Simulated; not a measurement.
Input and output of a zone-centre phonon calculation for BW (I4_1/amd, 8 atoms in the cell).

Level of theory: LDA (PW92), PAW files made with PBE (plane waves).

```
CELL_PARAMETERS angstrom
     -1.54990     1.54990     8.37606
      1.54990    -1.54990     8.37606
      1.54990     1.54990    -8.37606
ATOMIC_POSITIONS crystal
  B  0.40631 0.90631 0.50000
  B  0.65631 0.65631 0.00000
  B  0.34369 0.34369 0.00000
  B  0.09369 0.59369 0.50000
  W  0.55312 0.05312 0.50000
  W  0.80312 0.80312 0.00000
  W  0.19688 0.19688 0.00000
  W  0.94688 0.44688 0.50000
```

Reference input (self-consistent single point, DFT, PBEsol, plane waves, PAW files made with PBE): kpoints.mp_grid.grid = 7 7 7; hamiltonian.xc = pbesol; hamiltonian.pseudopotentials = {kind: paw} (an earlier, softer set of the program's PAW files); scf.occupations.method = fermi_dirac; scf.occupations.width = 0.0073 Ry. This run's input differs from it in these lines:

Input:
```diff
@@ -17,3 +17,3 @@
 hamiltonian:
-  xc: pbesol
+  xc: lda
   pseudopotentials: { paw: { folder: ./paw }, kind: paw }
@@ -21,6 +21,4 @@
   occupations: { method: fermi_dirac, width: 0.0073 Ry }
-output:
-  forces: true
-  eigenvalues: true
-  stress: true
+phonons:
+  method: dfpt
```

Log, with long lists cut:

```
SCF iter   1: F=—  HF=-41129.151758 eV  |F-HF|=—  |Δ(HF+E_count)|=         —  Δρ=9.55e-2  dr2=1.42e1  ethr=3.10e-3  ⟨swp⟩=5.6  Hψ=10648  notcnv=0
all-band conjugate gradients solve this SCF's bands
preconditioner: auto → Kerker (q_TF=auto, 2.653 Å⁻¹)
SCF iter   2: F=—  HF=-41125.982954 eV  |F-HF|=—  |Δ(HF+E_count)|=    3.17e0  Δρ=4.10e-2  dr2=2.57e0  ethr=3.10e-3  ⟨swp⟩=3.0  Hψ=5189  notcnv=0  defer=6
   [... lines left out ...]
SCF iter   6: F=—  HF=-41125.259182 eV  |F-HF|=—  |Δ(HF+E_count)|=   9.56e-6  Δρ=2.89e-5  dr2=6.11e-7  ethr=3.61e-8  ⟨swp⟩=2.0  Hψ=3737  notcnv=0
SCF iter   7: F=—  HF=-41125.259150 eV  |F-HF|=—  |Δ(HF+E_count)|=   3.23e-5  Δρ=3.51e-6  dr2=7.85e-9  ethr=8.99e-10  ⟨swp⟩=2.0  Hψ=3765  notcnv=0
SCF iter   8: F=—  HF=-41125.259150 eV  |F-HF|=—  |Δ(HF+E_count)|=  9.97e-10  Δρ=3.37e-7  dr2=7.59e-11  ethr=1.15e-11  ⟨swp⟩=2.1  Hψ=4573  notcnv=0
SCF iter   9: F=-41125.259150 eV  HF=-41125.259150 eV  |F-HF|=0.00e0  |Δ(HF+E_count)|=  2.18e-11  Δρ=4.24e-8  dr2=1.21e-12  ethr=1.00e-12  ⟨swp⟩=5.6  Hψ=11279  notcnv=0
SCF 1 converged in 9 iterations: F = -41125.259150 eV  dr2 = 1.21e-12
DFPT response loops at Γ: preconditioner auto → Kerker (q_TF=auto, 2.653 Å⁻¹) (partly filled bands, converged f_vac=0.000) …
Free energy (F): -41125.259150 eV
Internal energy: -41125.181446 eV  (E = F + TS)
E sigma→0 (E₀):  -41125.220298 eV
Entropy (-TS):   -0.077704 eV (-9.713 meV/atom)
Fermi energy:    21.987885 eV
--- Phonons (Γ-DFPT): 6 representative perturbations + reference, on 64 of 343 k-points (Σ response iterations 20) ---
  k mesh reduced under 4 symmetry operations, with k and −k counted as one. Each operation leaves every solved displacement unchanged or reverses it
  ASR residual: 7.347e-4 → 0.000e0 eV/Å²; symmetrization residual: 1.862e-6 eV/Å²
  ASR residual per site (eV/Å²): 1.73e-5 1.73e-5 1.73e-5 1.73e-5 7.35e-4 7.35e-4 7.35e-4 7.35e-4
  Γ frequencies (cm⁻¹): 0.00 0.00 0.00 126.97 126.97 128.65 128.65 167.68 177.67 177.67 182.97 214.37 497.81 497.81 497.88 500.64 565.20 584.41 593.20 593.20 606.95 606.95 647.47 647.47
  non-analytic LO–TO correction: not included (Born effective charges unavailable; polar crystals: no LO–TO splitting at Γ)
```

The run converged in 9 iterations. 

Summary of the result:
| Quantity | Result |
|---|---|
| Free energy E − TS (on the zero of these files) | -41125.2591 eV |
| Fermi level (on the code's own zero) | 21.99 eV |
| Zone-centre frequencies (cm⁻¹; negative means imaginary) | 0, 0, 0, 127, 127, 129, 129, 168, 178, 178, 183, 214, 498, 498, 498, 501, 565, 584, 593, 593, 607, 607, 647, 647 |

The starting cell comes from a database of computed structures (which also holds hypothetical and non-ambient phases and stackings), without a prior relaxation at this level. Its lattice was rescaled by a random factor within 2.5 % of one. Spin polarisation is off.

Cost on one core of a shared machine: roughly 6 min.
